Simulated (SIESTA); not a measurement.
A self-consistent single point of KF (Fm-3m, 2 atoms in the cell) with SIESTA.

Method: GGA PBEsol, numerical atomic orbitals DZP, PseudoDojo PBEsol standard norm-conserving potentials (rewritten from UPF to PSML) run with SIESTA.

```xyz
2
Lattice="0.0000 2.6244 2.6244 2.6244 0.0000 2.6244 2.6244 2.6244 0.0000" Properties=species:S:1:pos:R:3 pbc="T T T"
K      0.0000     0.0000     0.0000
F      2.6244     2.6244     2.6244
```

Reference input (self-consistent single point, DFT, GGA PBE, numerical atomic orbitals DZP, PseudoDojo PBE standard norm-conserving potentials (rewritten from UPF to PSML)): XC.functional = GGA; XC.authors = PBE; potentials = PseudoDojo PBE standard; PAO.BasisSize = DZP; PAO.EnergyShift = 0.005 Ry; MeshCutoff = 300 Ry; kgrid.MonkhorstPack = 6 6 6; OccupationFunction = FD; ElectronicTemperature = 10 K; MaxSCFIterations = 150; SCF.Mixer.Method = Broyden; SCF.Mixer.Weight = 0.25. This run's input differs from it in these lines:

```diff
@@ -1,2 +1,2 @@
-# files in the folder: K.psml F.psml (PseudoDojo PBE standard)
+# files in the folder: K.psml F.psml (PseudoDojo PBEsol standard)
 SystemName  KF
@@ -23,3 +23,3 @@
 XC.functional                GGA
-XC.authors                   PBE
+XC.authors                   PBEsol
 PAO.BasisSize                DZP
```

Output (repeated stretches shortened):

```
        iscf     Eharris(eV)        E_KS(eV)     FreeEng(eV)     dDmax    Ef(eV) dHmax(eV)
   scf:    1    -1481.613314    -1485.463707    -1485.463707  0.719687 -9.389007  8.629946
   scf:    2    -1487.260137    -1486.501128    -1486.501128  0.436364-10.028512  3.303012
   scf:    3    -1486.739924    -1486.688283    -1486.688283  0.407825 -6.383582  0.402037
   scf:    4    -1486.685659    -1486.691819    -1486.691819  0.115407 -6.670937  0.532295
   scf:    5    -1486.684259    -1486.688219    -1486.688219  0.022039 -6.700276  0.704048
   [... 9 lines left out ...]
   scf:   15    -1486.696058    -1486.696058    -1486.696058  0.000025 -6.678293  0.000149
   scf:   16    -1486.696058    -1486.696058    -1486.696058  0.000016 -6.678258  0.000099
   scf:   17    -1486.696058    -1486.696058    -1486.696058  0.000012 -6.678236  0.000067
   scf:   18    -1486.696058    -1486.696058    -1486.696058  0.000008 -6.678221  0.000055
SCF Convergence by DM+H criterion
max |DM_out - DM_in|         :     0.0000076008
max |H_out - H_in|      (eV) :     0.0000547522
SCF cycle converged after 18 iterations

Using DM_out to compute the final energy and forces

siesta: E_KS(eV) =            -1486.6961

siesta: E_KS - E_eggbox =     -1486.6961

siesta: Atomic forces (eV/Ang):
     1   -0.000000   -0.000000   -0.000000
     2   -0.000000   -0.000000   -0.000000
   Tot   -0.000000   -0.000000   -0.000000
   Max    0.000000
   Res    0.000000    sqrt( Sum f_i^2 / 3N )
   Max    0.000000    constrained

Stress tensor Voigt[x,y,z,yz,xz,xy] (kbar):      -16.20      -16.20      -16.20       -0.05       -0.05       -0.05
(Free)E + p*V (eV/cell)    -1486.3306
Target enthalpy (eV/cell)    -1486.6961

siesta: Program's energy decomposition (eV):
siesta: FreeEng =     -1486.696058

   [... lines left out ...]
siesta: Cell volume =         36.151807 Ang**3
siesta:          16.19803621         16.19803622  kBar
   [... lines left out ...]
               2s      2s      2py     2pz     2px     2py     2pz     2px
               3Pdxy   3Pdyz   3Pdz2   3Pdxz   3Pdx2-y2
   2  7.619   1.972  -0.053   2.198   2.198   2.198  -0.300  -0.300  -0.300
              0.000   0.000   0.002   0.000   0.002

mulliken: Qtot =       16.000

Mulliken Atomic Populations:
Atom #   charge [q] valence [e]  Species
     1     0.619012    8.380988  K
     2    -0.619012    7.619012  F
 Total    -0.000000
```

The run converged in 18 iterations. Against the reference run the pressure goes from 3.82 to 1.62 GPa and the gap on the mesh goes from 6.064 to 5.933 eV.

The starting cell comes from a database of computed structures (which also holds hypothetical and non-ambient phases and stackings), without a prior relaxation at this level. Its lattice was rescaled by a random factor within 2.5 % of one. Values carry the incompleteness of an atom-centred basis. The basis of the alkali or alkaline-earth atoms may lack their empty d shell, which can raise the gap.
